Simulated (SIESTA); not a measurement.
# Short convergence ladders for CdHgSe₂ (Pmm2, 4 atoms in the cell)

```
CdHgSe2
1.0
    4.34241     0.00000     0.00000
    0.00000     4.34241     0.00000
    0.00000     0.00000     6.12844
Cd Hg Se
1 1 2
Cartesian
  2.17120   2.17120   3.11422
  0.00000   0.00000   0.00000
  0.00000   2.17120   1.55056
  2.17120   0.00000   4.57789
```

Base method: LDA PW92, numerical atomic orbitals DZP, PseudoDojo LDA standard norm-conserving potentials (rewritten from UPF to PSML) run with SIESTA 5.4.2.

Base settings: XC.functional = LDA; XC.authors = PW92; potentials = PseudoDojo LDA standard; PAO.BasisSize = DZP; PAO.EnergyShift = 0.01 Ry; MeshCutoff = 300 Ry; kgrid.MonkhorstPack = 6 6 4; OccupationFunction = MP; OccupationMPOrder = 0; ElectronicTemperature = 100 meV.

Core times come from one kind of shared machine, to one figure; runs under 30 s give none. Among the shorter runs the times are mostly machine noise: some coarser settings took longer than finer ones, so they don't show what a setting saves.

**Shifted k-point meshes**

Only quantities that move along the ladder and can be compared are tabulated.

| kgrid.MonkhorstPack | free energy less the last step's (meV/atom) | pressure (GPa) | largest difference of a force vector from the last step's (eV/Å) | core time / last (rough) |
|---|---|---|---|---|
| 2 2 1 shifted by 0.5 0.5 0.5 | -96.25 | -5.53 | 0.083 | 0.3 |
| 3 3 2 shifted by 0.5 0.5 0.5 | -28.91 | -5.07 | 0.017 | 0.3 |
| 4 4 3 shifted by 0.5 0.5 0.5 | -7.64 | -4.88 | 0.006 | – |
| 5 5 4 shifted by 0.5 0.5 0.5 | -2.41 | -4.83 | 0.002 | 0.2 |
| 7 7 5 shifted by 0.5 0.5 0.5 | -0.34 | -4.81 | 0.000 | 0.2 |
| 9 9 7 shifted by 0.5 0.5 0.5 | -0.08 | -4.80 | 0.000 | 0.3 |
| 11 11 8 shifted by 0.5 0.5 0.5 | -0.02 | -4.80 | 0.000 | 0.3 |
| 13 13 10 shifted by 0.5 0.5 0.5 | -0.01 | -4.80 | 0.000 | 0.5 |
| 15 15 11 shifted by 0.5 0.5 0.5 | 0.00 | -4.80 | 0.000 | 1 |

Coarsest kgrid.MonkhorstPack that holds the forces within 0.005 eV/Å of the last step, with all finer ones: 5 5 4 shifted by 0.5 0.5 0.5, at about 0.2 of the last step's time; the step before is off by 0.006 eV/Å.

Coarsest kgrid.MonkhorstPack that holds the free energy within 0.5 meV/atom of the last step, with all finer ones: 7 7 5 shifted by 0.5 0.5 0.5, at about 0.2 of the last step's time; the step before is off by 2.4 meV/atom.

Coarsest kgrid.MonkhorstPack that holds the pressure within 0.1 GPa of the last step, with all finer ones: 4 4 3 shifted by 0.5 0.5 0.5; the step before is off by 0.27 GPa.

**The width of Fermi-Dirac smearing**

In this ladder: kgrid.MonkhorstPack = 10 10 7; OccupationFunction = FD; OccupationMPOrder = default.

Narrow widths need finer meshes than wide ones, so the last steps can hold mesh noise.

Only quantities that move along the ladder and can be compared are tabulated; pressure and forces are left out, as mesh noise rules them at narrow widths.

| ElectronicTemperature | free energy less the last step's (meV/atom) |
|---|---|
| 1000 meV | -349.89 |
| 500 meV | -36.79 |
| 300 meV | -5.71 |
| 200 meV | -1.36 |
| 100 meV | -0.19 |
| 50 meV | 0.00 |

Widest ElectronicTemperature that holds the free energy within 1 meV/atom of the last step, with all finer ones: 100 meV; the step before is off by 1.4 meV/atom.

**The SCF threshold**

In this ladder: SCF.DM.Tolerance = default; SCF.DM.Converge = false; SCF.H.Converge = false; SCF.FreeE.Converge = true.

The mesh stays at the base's, so the ladder's end is converged at best in this setting alone.

Only quantities that move along the ladder and can be compared are tabulated.

```csv
SCF.FreeE.Tolerance,free energy less the last step's (meV/atom),largest difference of a force vector from the last step's (eV/Å),core time / last (rough)
1.0E-01 eV,1.10,0.024,0.2
1.0E-02 eV,1.10,0.024,0.3
1.0E-03 eV,0.01,0.003,0.3
1.0E-04 eV,0.00,0.001,0.2
1.0E-05 eV,0.00,0.000,–
1.0E-06 eV,0.00,0.000,–
1.0E-07 eV,0.00,0.000,–
1.0E-10 eV,0.00,0.000,0.4
1.0E-12 eV,0.00,0.000,1
```

Coarsest SCF.FreeE.Tolerance that holds the forces within 0.005 eV/Å of the last step, with all finer ones: 1.0E-03 eV, at about 0.3 of the last step's time; the step before is off by 0.024 eV/Å.

Coarsest SCF.FreeE.Tolerance that holds the free energy within 0.5 meV/atom of the last step, with all finer ones: 1.0E-03 eV, at about 0.3 of the last step's time; the step before is off by 1.1 meV/atom.

On the base run: the starting cell comes from a database of computed structures (which also holds hypothetical and non-ambient phases and stackings), without a prior relaxation at this level. Its lattice was rescaled by up to half a per cent. One atom was moved a little off its site on purpose. Values carry the incompleteness of an atom-centred basis. In the base run, with a pressure of about -5 GPa the cell is away from its equilibrium volume at this level. The run gives no clean gap (levels at the Fermi energy touch, overlap or are partly filled at this smearing), which alone does not show that the compound is a metal.

Left out of this page: 2 runs of the series outside the window shown, repeating another row's setting, or not comparable.
